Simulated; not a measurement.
The slab is C(111) 1x1 surface, 12 top atoms, 3 bilayers, bottom bilayer H-capped and fixed, every top atom capped by H; cell 7.5 x 8.7 Å; about 5 Å thick over the host's atoms, 36 atoms held. These are PBE-D3(BJ) (plane waves to 420 eV, PAW) values and carry that method's errors. k mesh 2 x 1 x 1. The slab states were run without spin polarisation. No spin-orbit coupling. No Hubbard U. A thicker slab, a larger cell or a denser mesh can move such energies by a tenth of an eV or more. Energies are static: no zero-point or thermal part. Each state was relaxed from one prepared geometry.

One TaF5 a cell is brought to C(111):H. Relaxed result near the molecule:

```
atom     x (Å)  y (Å)   z (Å)
------  ------  -----  ------
H(15)    1.250  2.169   7.815
H(30)   -0.008  4.351   7.816
H(31)    1.255  6.536   7.818
H(47)    3.777  2.170   7.819
H(62)    2.515  4.354   7.823
H(63)    3.778  6.538   7.815
H(94)    5.038  4.353   7.816
Ta(a0)   2.536  4.358  10.591
F(a1)    2.156  2.598  10.057
F(a2)    2.924  6.119  10.068
F(a3)    2.522  4.354  12.436
F(a4)    4.343  3.964  10.228
F(a5)    0.733  4.755  10.205
```

Task: What is the adsorption energy against the free TaF5 and the slab before, and how much of it is dispersion?

Result: -0.30 eV (negative: bound); the D3 term gives -0.39 eV of it. Its closest contacts to the rest of the cell: F(a2)...H(63) 2.45 Å, F(a1)...H(15) 2.46 Å, F(a5)...H(30) 2.53 Å.

Here TaF5 is the monomer.
